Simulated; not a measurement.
Subject: the energy of one form of BiP over another. The value is E(A) − E(B), in meV per atom.

A: BiP (rock salt, Fm-3m), 2 atoms in the cell, held on their sites by symmetry, so that distortions to a lower form weren't tried; this is a structure built by hand that this text hasn't matched to a measured one, k-point mesh 10×10×10 on the run's own vectors.
```xyz
2
Lattice="0.0000 2.8855 2.8855 2.8855 0.0000 2.8855 2.8855 2.8855 0.0000" Properties=species:S:1:pos:R:3 pbc="T T T"
Bi     0.0000     0.0000     0.0000
P      2.8855     2.8855     2.8855
```

B: BiP (Cmc2₁), 4 atoms in the cell; this is a structure built by hand that this text hasn't matched to a measured one, k-point mesh 10×8×10 on the run's own vectors.
```
CELL_PARAMETERS angstrom
      4.02538     0.00000     0.00000
      0.00000     0.00000    -4.35345
     -2.01269     5.71280     0.00000
ATOMIC_POSITIONS crystal
  Bi 0.86721 0.03968 0.73442
  P  0.63513 0.96032 0.27025
  Bi 0.13279 0.53968 0.26558
  P  0.36487 0.46032 0.72975
```

Plane-wave PAW calculations with the program, its default PAW set, cutoff 420 eV, 500 eV for r2SCAN. The structures are at rest with PBE+D3(BJ); other levels are single points on them. Neutral cells; Fermi-Dirac smearing of at most 0.05 eV in the solids, energies taken to zero width. The lattices are those relaxed with PBE+D3(BJ), so at other levels the solids can be strained, which adds to the spread. A dispersion term (D3(BJ), or D4 for r2SCAN) was computed beside these levels and is taken off wherever the name lacks it. Static lattices, no vibrational contributions. The runs are scalar-relativistic, without spin-orbit coupling.

Q: What is the computed value (r2SCAN)?

A: -10 meV/atom for A less B, so BiP (rock salt, Fm-3m) (A) lies lower.

Q: List the value at PBE and r2SCAN+D4, and say how far these two and r2SCAN part.

A: 
```tsv
Functional	value (meV/atom)	less r2SCAN
PBE	-29	-19
r2SCAN+D4	-16	-6
```

These three levels span 19 meV/atom, from PBE (-29) to r2SCAN (-10).
